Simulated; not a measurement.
**A Pd vacancy (middle of the slab) in a 3x3 cell of the 1x1 (111) surface of fcc Pd**

These are PBE (plane waves to 420 eV, PAW) values and carry that method's errors.

Set-up: 35 atoms, 6.8 Å thick at the start (thin: gaps and levels are the slab's own); mesh 4x4x1; 0.1 eV smearing; dipole correction on; 9 atoms held, the rest relaxed; held to the start's symmetry, so lower structures may exist; no spin, no spin-orbit, no U.

- formation energy against fcc Pd: 1.14 eV
- work function of the top face: 5.23 eV
- change of the work function: -0.008 eV
- change of the step from the bottom to the top vacuum level, against the clean slab: -0.015 eV
- energy released by relaxation: 0.12 eV
- largest move of a host atom: 0.10 Å
